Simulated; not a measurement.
Surface energy of the (221) surface of alpha tin in its 1x1 cell, outermost plane spacing 0.55 Å in the ideal cut, worked from total energies, which count from the potentials' own zero.

The numbers are results of PBE (plane waves to 420 eV, PAW), not measurements.

Slab: 20 atoms, 10.5 Å thick at the start; k 8x3x1, smearing 0.1 eV, dipole-corrected; all atoms relaxed; symmetry of the start imposed; no spin, no spin-orbit, no U.

```json
[
 {"quantity": "slab, Sn20", "value": "-120479.3422 eV"},
 {"quantity": "bulk cell, Sn2, on the slab's in-plane mesh", "value": "-12048.4236 eV"},
 {"quantity": "area of one face", "value": "66.473 Å²"}
]
```

### Question
What surface energy follows, as the mean over the slab's two faces?

### Answer
the slab holds N = 10 bulk cells, so E(slab) − N·E(bulk) = 4.894 eV. Divided by 2A = 132.95 Å² this is 36.8 meV/Å², and with 1 eV/Å² = 16.02 J/m², γ = 0.59 J/m².
